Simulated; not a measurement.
Base system: SnS$_{2}$ in the CdI2 type structure (space group P-3m1, No. 164; layered, stacked along the Cartesian z axis).

```yaml
crystal:
  lattice:
    - [3.66069, 0.00000, 0.00000]
    - [-1.83035, 3.17025, 0.00000]
    - [0.00000, 0.00000, 5.96515]
  atoms:
    - { symbol: Sn, position: [0.00000, 0.00000, 0.00000] }
    - { symbol: S, position: [0.33333, 0.66667, 0.24552] }
    - { symbol: S, position: [0.66667, 0.33333, 0.75448] }
```

Computed with r2SCAN+rVV10, scalar-relativistic without spin-orbit coupling.

Base values:

The In-plane lattice parameter a is 3.661 Å and the shortest interatomic distance is 2.571 Å.

Now apply this change: a free-standing slab of 4 layers (12 atoms, 3 a layer) is cut normal to the stacking axis, with 15 Å of vacuum and the in-plane cell relaxed.

Estimate the effect on the excess energy per area of both faces.

The excess energy per area of both faces (slab less bulk energy over the cell's area: twice a surface energy) comes out as 0.27 J/m².

What happens to the in-plane lattice parameter a?

The in-plane lattice parameter a is nearly the same (3.661 Å against 3.659 Å).

What happens to the thickness between the outermost nuclei?

The thickness between the outermost nuclei comes out as 20.84 Å.

Predict the new shortest interatomic distance.

The shortest interatomic distance is still 2.571 Å.

Slab and bulk use different k-meshes, which limits the precision of the excess energy. Whether these cells are dynamically stable was not tested.
